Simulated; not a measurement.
System: antifluorite Na2O. Method: PBE0 (PAW).

Run with plane-wave cutoff 460 eV, 8×8×8 k mesh, Fermi–Dirac smearing 0.01 eV, scalar-relativistic PAW data made under PBE.

Cell (measured lattice):

```xyz
3
Lattice="0.0000 2.7750 2.7750 2.7750 0.0000 2.7750 2.7750 2.7750 0.0000" Properties=species:S:1:pos:R:3 pbc="T T T"
Na     1.3875     1.3875     1.3875
Na     4.1625     4.1625     4.1625
O      0.0000     0.0000     0.0000
```

Question: Give the computed band gap.

Answer: 
* **band gap**: 4.07 eV (direct)

Note: cell and atoms aren't relaxed at this level (pressure -1.1 GPa).

Static lattice: no zero-point or thermal effects.
